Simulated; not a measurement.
## Evanescent states of GeTe (R3m, 2 atoms a cell, 28.4 Å³ an atom) along the normal of (110) in hexagonal axes

Method: r2SCAN (plane waves, PAW).

No gap correction and no spin-orbit coupling; mid-gap is the computed energy nearest the middle.

Energies count from the valence-band top; κ is the least over a 8×6 mesh across the current. Close to the band edges κ changes steeply and hangs on this coarse mesh and on where the edge is placed, so the first and last rows are rough.

```
E (eV)  κ (1/Å)  where
------  -------  -----
0.03      0.017  off Γ
0.07      0.046  off Γ
0.12      0.070  off Γ
0.17      0.072  off Γ
0.23      0.073  off Γ
0.28      0.073  off Γ
0.33      0.072  off Γ
0.38      0.070  off Γ
0.42      0.067  off Γ
0.47      0.063  off Γ
0.53      0.058  off Γ
0.57      0.051  off Γ
0.62      0.041  off Γ
```
